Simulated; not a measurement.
**PBE against r2SCAN: VO2, biaxial strain −2.55 %, plane normal [001], relaxed out of plane**

Base system: VO$_{2}$ in the rutile structure (space group P4_2/mnm, No. 136; a = 4.5836 Å, c = 2.8386 Å; ferromagnetic). Axes: x, y, z lie along a, b, c of the conventional cell.

(Cell as relaxed with PBE.)

Levels (PAW): PBE (420 eV, spin-orbit coupling left out); r2SCAN (500 eV, without spin-orbit coupling).

Each level relaxes its own structure.

```
base                     PBE   r2SCAN
-------------------  -------  -------
volume per atom      9.94 Å³  9.72 Å³
lattice parameter a  4.584 Å  4.540 Å
band gap                zero     zero
largest site moment  0.83 μB  0.89 μB
```

One thing is altered: biaxial strain −2.55 %, plane normal [001], relaxed out of plane (Cartesian); in-plane vectors clamped, the third vector and the atoms free.

```csv
quantity,PBE,r2SCAN
shortest interatomic distance,1.895 Å,1.879 Å
"pressure (mean of the normal stresses, compression positive)",7.5 GPa,8.5 GPa
magnetic state,ferromagnetic,ferromagnetic
band gap,zero,zero
```

PBE's shortest interatomic distance lies 0.016 Å above r2SCAN's (0.8 %); PBE's pressure lies 0.92 GPa below r2SCAN's; the two agree on the magnetic state and band gap. Neither level is exact; r2SCAN is the comparison here, not a measurement.

Other magnetic orders, which the real material may have, were not ruled out. Whether these cells are dynamically stable was not tested. No Hubbard U is applied, and correlation can decide whether such a compound is a metal.
